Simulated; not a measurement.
Consider this model of amorphous Si56H7 on silicon (111). Atoms 1 to 64 are the crystal's; the lateral cell is the crystal's, and c was relaxed.

```yaml
crystal:
  lattice:
    - [7.73575, 0.00000, 0.00000]
    - [0.00000, 13.39871, 0.00000]
    - [0.00000, 0.00000, 24.64611]
  atoms:
    - { symbol: Si, position: [0.20924, 0.08634, 0.01386] }
    - { symbol: Si, position: [0.99108, 0.34239, 0.00155] }
    - { symbol: Si, position: [0.23013, 0.58199, 0.01004] }
    - { symbol: Si, position: [0.97300, 0.83335, 0.01699] }
    - { symbol: Si, position: [0.73151, 0.08065, 0.00813] }
    - { symbol: Si, position: [0.49142, 0.33328, 0.01391] }
    - { symbol: Si, position: [0.71666, 0.58126, 0.01177] }
    - { symbol: Si, position: [0.46544, 0.83821, 0.01322] }
    - { symbol: Si, position: [0.97028, 0.99944, 0.04899] }
    - { symbol: Si, position: [0.23031, 0.25469, 0.04140] }
    - { symbol: Si, position: [0.97609, 0.50209, 0.04168] }
    - { symbol: Si, position: [0.22527, 0.74803, 0.04484] }
    - { symbol: Si, position: [0.47145, 0.00646, 0.04028] }
    - { symbol: Si, position: [0.74768, 0.24984, 0.03885] }
    - { symbol: Si, position: [0.47425, 0.49844, 0.04634] }
    - { symbol: Si, position: [0.71714, 0.74963, 0.04256] }
    - { symbol: Si, position: [0.98025, 0.99892, 0.14330] }
    - { symbol: Si, position: [0.23235, 0.25169, 0.13782] }
    - { symbol: Si, position: [0.98004, 0.49894, 0.13805] }
    - { symbol: Si, position: [0.23075, 0.74768, 0.14073] }
    - { symbol: Si, position: [0.47989, 0.00296, 0.13650] }
    - { symbol: Si, position: [0.74183, 0.24751, 0.13732] }
    - { symbol: Si, position: [0.48012, 0.49780, 0.14171] }
    - { symbol: Si, position: [0.72570, 0.74887, 0.13868] }
    - { symbol: Si, position: [0.98993, 0.16595, 0.17339] }
    - { symbol: Si, position: [0.22865, 0.41570, 0.17237] }
    - { symbol: Si, position: [0.97743, 0.66497, 0.17011] }
    - { symbol: Si, position: [0.23601, 0.91657, 0.17079] }
    - { symbol: Si, position: [0.48338, 0.16802, 0.16959] }
    - { symbol: Si, position: [0.73357, 0.41333, 0.17058] }
    - { symbol: Si, position: [0.48057, 0.66455, 0.17281] }
    - { symbol: Si, position: [0.72610, 0.91628, 0.16987] }
    - { symbol: Si, position: [0.99427, 0.16434, 0.27000] }
    - { symbol: Si, position: [0.23277, 0.41412, 0.26843] }
    - { symbol: Si, position: [0.98143, 0.66361, 0.26580] }
    - { symbol: Si, position: [0.24213, 0.91631, 0.26680] }
    - { symbol: Si, position: [0.48209, 0.16480, 0.26702] }
    - { symbol: Si, position: [0.73594, 0.41209, 0.26681] }
    - { symbol: Si, position: [0.48459, 0.66414, 0.26851] }
    - { symbol: Si, position: [0.73411, 0.91614, 0.26501] }
    - { symbol: Si, position: [0.24097, 0.07768, 0.30667] }
    - { symbol: Si, position: [0.98476, 0.33058, 0.30175] }
    - { symbol: Si, position: [0.23174, 0.58122, 0.29869] }
    - { symbol: Si, position: [0.98830, 0.83258, 0.29298] }
    - { symbol: Si, position: [0.73671, 0.08363, 0.29585] }
    - { symbol: Si, position: [0.48527, 0.33051, 0.29951] }
    - { symbol: Si, position: [0.73427, 0.57836, 0.29900] }
    - { symbol: Si, position: [0.49055, 0.83159, 0.29899] }
    - { symbol: Si, position: [0.24722, 0.07073, 0.40850] }
    - { symbol: Si, position: [0.98810, 0.32874, 0.39801] }
    - { symbol: Si, position: [0.23373, 0.58093, 0.39444] }
    - { symbol: Si, position: [0.99451, 0.83121, 0.38716] }
    - { symbol: Si, position: [0.74222, 0.08292, 0.39082] }
    - { symbol: Si, position: [0.48696, 0.32805, 0.39573] }
    - { symbol: Si, position: [0.73671, 0.57367, 0.39497] }
    - { symbol: Si, position: [0.50683, 0.83086, 0.39440] }
    - { symbol: Si, position: [0.97163, 0.98960, 0.42863] }
    - { symbol: Si, position: [0.23907, 0.24459, 0.42857] }
    - { symbol: Si, position: [0.98821, 0.49569, 0.42931] }
    - { symbol: Si, position: [0.24725, 0.75121, 0.41911] }
    - { symbol: Si, position: [0.52545, 0.99051, 0.43484] }
    - { symbol: Si, position: [0.73698, 0.24524, 0.42995] }
    - { symbol: Si, position: [0.47923, 0.49495, 0.42662] }
    - { symbol: Si, position: [0.75750, 0.74209, 0.42106] }
    - { symbol: Si, position: [0.96114, 0.50716, 0.52558] }
    - { symbol: Si, position: [0.60616, 0.44919, 0.85977] }
    - { symbol: Si, position: [0.44181, 0.84592, 0.91833] }
    - { symbol: Si, position: [0.69147, 0.62821, 0.63867] }
    - { symbol: Si, position: [0.80564, 0.76906, 0.51428] }
    - { symbol: Si, position: [0.46888, 0.50504, 0.52260] }
    - { symbol: Si, position: [0.83608, 0.08930, 0.56726] }
    - { symbol: Si, position: [0.36805, 0.67604, 0.74563] }
    - { symbol: Si, position: [0.18509, 0.93321, 0.88714] }
    - { symbol: Si, position: [0.20546, 0.60721, 0.65771] }
    - { symbol: Si, position: [0.46234, 0.28578, 0.74292] }
    - { symbol: Si, position: [0.12213, 0.77836, 0.75949] }
    - { symbol: Si, position: [0.71493, 0.89479, 0.88272] }
    - { symbol: Si, position: [0.90245, 0.83212, 0.69905] }
    - { symbol: Si, position: [0.96160, 0.26322, 0.75797] }
    - { symbol: Si, position: [0.21552, 0.58127, 0.56048] }
    - { symbol: Si, position: [0.65048, 0.76252, 0.81336] }
    - { symbol: Si, position: [0.30280, 0.84544, 0.59323] }
    - { symbol: Si, position: [0.00327, 0.99457, 0.70545] }
    - { symbol: Si, position: [0.69740, 0.58983, 0.91589] }
    - { symbol: Si, position: [0.41187, 0.02864, 0.79301] }
    - { symbol: Si, position: [0.71751, 0.37098, 0.63881] }
    - { symbol: Si, position: [0.93306, 0.35384, 0.57064] }
    - { symbol: Si, position: [0.48516, 0.45919, 0.76800] }
    - { symbol: Si, position: [0.14749, 0.11332, 0.57916] }
    - { symbol: Si, position: [0.45261, 0.73180, 0.65294] }
    - { symbol: Si, position: [0.50295, 0.31469, 0.91920] }
    - { symbol: Si, position: [0.93850, 0.51379, 0.76760] }
    - { symbol: Si, position: [0.21418, 0.55993, 0.91359] }
    - { symbol: Si, position: [0.96172, 0.70582, 0.63899] }
    - { symbol: Si, position: [0.70582, 0.50093, 0.70420] }
    - { symbol: Si, position: [0.49619, 0.34518, 0.57150] }
    - { symbol: Si, position: [0.87270, 0.37561, 0.83015] }
    - { symbol: Si, position: [0.51485, 0.98694, 0.68743] }
    - { symbol: Si, position: [0.06802, 0.38678, 0.90521] }
    - { symbol: Si, position: [0.20872, 0.48364, 0.72592] }
    - { symbol: Si, position: [0.08720, 0.74306, 0.55386] }
    - { symbol: Si, position: [0.70489, 0.21749, 0.86897] }
    - { symbol: Si, position: [0.46054, 0.68178, 0.88192] }
    - { symbol: Si, position: [0.91935, 0.67606, 0.80278] }
    - { symbol: Si, position: [0.11557, 0.09204, 0.92290] }
    - { symbol: Si, position: [0.15138, 0.94339, 0.78979] }
    - { symbol: Si, position: [0.97023, 0.65742, 0.89450] }
    - { symbol: Si, position: [0.20518, 0.28401, 0.60255] }
    - { symbol: Si, position: [0.72208, 0.23847, 0.69981] }
    - { symbol: Si, position: [0.43688, 0.19455, 0.82131] }
    - { symbol: Si, position: [0.71130, 0.60340, 0.54634] }
    - { symbol: Si, position: [0.76673, 0.07964, 0.66211] }
    - { symbol: Si, position: [0.60022, 0.82748, 0.72269] }
    - { symbol: Si, position: [0.24023, 0.24444, 0.88827] }
    - { symbol: Si, position: [0.80050, 0.07073, 0.91322] }
    - { symbol: Si, position: [0.76610, 0.95573, 0.50387] }
    - { symbol: Si, position: [0.96681, 0.82629, 0.92244] }
    - { symbol: Si, position: [0.23953, 0.99187, 0.64357] }
    - { symbol: Si, position: [0.72876, 0.24552, 0.52786] }
    - { symbol: Si, position: [0.19602, 0.31005, 0.69835] }
    - { symbol: H, position: [0.48735, 0.07044, 0.73543] }
    - { symbol: H, position: [0.23845, 0.75910, 0.48042] }
    - { symbol: H, position: [0.56556, 0.97044, 0.81392] }
    - { symbol: H, position: [0.23800, 0.08923, 0.52661] }
    - { symbol: H, position: [0.00484, 0.16469, 0.78481] }
    - { symbol: H, position: [0.24091, 0.26005, 0.48933] }
    - { symbol: H, position: [0.43359, 0.88120, 0.55197] }
```

These are PBE, scalar-relativistic without spin-orbit coupling (plane waves to 420 eV, PAW) values and carry that method's errors.

The film was packed at random, melted and quenched on the CHGNet potential while the crystal's atoms were held, annealed with the faces free, and all was then relaxed with DFT. The hot cell started wider than the set density and was brought back towards it in steps. It is the lowest in DFT energy of 4 quenches. It is a model cell: composition and starting density were chosen by hand. No dispersion term was used.

Bonds are counted up to Si-Si 2.70 Å, Si-H 1.76 Å, H-H 0.90 Å.

Q: Which bonds join crystal and film, and how many per nm² of interface (two interfaces a cell)?

A: Si-Si: 14 (6.8 per nm²), Si-H: 2 (1.0 per nm²).

Q: Give the coordination and bond lengths of the film's atoms.

A: 
- Mean coordination of Si: 4.04 (1 with 3, 52 with 4, 3 with 5)
- Mean coordination of H: 1.14 (6 with 1, 1 with 2)
- Mean Si-Si bond: 2.405 Å (spread 0.070 Å)
- Mean Si-H bond: 1.554 Å (spread 0.060 Å)
- Bond angle at Si: mean 108.3°, spread 14.7°
